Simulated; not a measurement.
**Band gap of antifluorite Rb2S at several levels of theory**

No measured gap is given here.

| level (code) | value (eV) | cell (Å³/atom) |
|---|---|---|
| LDA+SOC | 1.81 (indirect) | 37.31 |
| BLYP | 2.10 (indirect) | 37.31 |
| rVV10 | 1.62 | 38.58 |
| Hartree–Fock | 8.61 (indirect) | 37.31 |

Computed values are for a static lattice. Levels without +SOC have no spin–orbit coupling; where heavier elements are present it shifts gaps, mostly down, and can invert bands.  rVV10: the gap is read on the k mesh or supercell of the run alone and can be too large. Values are at the measured cell; rVV10 at the level's own relaxed cell. Cutoffs and k meshes differ between the levels. The program's density-functional and Hartree–Fock values are scalar-relativistic unless marked +SOC, with PAW data made under PBE.

The program is an electronic-structure code.
